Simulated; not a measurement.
Base system: TiTe2 in the CdI2 type structure (space group P-3m1, No. 164; a = 3.618 Å, c = 6.225 Å; layered, stacked along the Cartesian z axis).

Level of theory: PBEsol-D3(BJ), PAW, 420 eV (no spin-orbit coupling).

For the base:

| Quantity | Value |
|---|---|
| Volume per atom | 23.52 Å³ |
| Band gap | zero |

Modification: the layers are restacked (two layers a cell, second turned by 180° and not shifted, start P6_3/mmc; a/√3 is a third of the long diagonal of a hexagonal layer's cell, and shifts in brackets are in units of the in-plane vectors) and relaxed.

Starting cell:

```yaml
crystal:
  lattice:
    - [-1.80888, -3.13307, 0.00000]
    - [-1.80888, 3.13307, 0.00000]
    - [0.00000, 0.00000, -12.44966]
  atoms:
    - { symbol: Te, position: [0.66667, 0.33333, 0.00000] }
    - { symbol: Ti, position: [0.00000, 0.00000, 0.86106] }
    - { symbol: Te, position: [0.33333, 0.66667, 0.72211] }
    - { symbol: Te, position: [0.33333, 0.66667, 0.50000] }
    - { symbol: Ti, position: [0.00000, 0.00000, 0.36106] }
    - { symbol: Te, position: [0.66667, 0.33333, 0.22211] }
```

### Question
What happens to the energy relative to the base, volume per atom and band gap?

### Answer
The energy increases by 0.10 eV/atom (to 0.01 eV only: unlike meshes or grids); the volume per atom rises by 2.87 Å³ (23.52 Å³ → 26.39 Å³); the band gap remains zero.

Whether these cells are dynamically stable was not tested. All final runs are without spin polarisation.
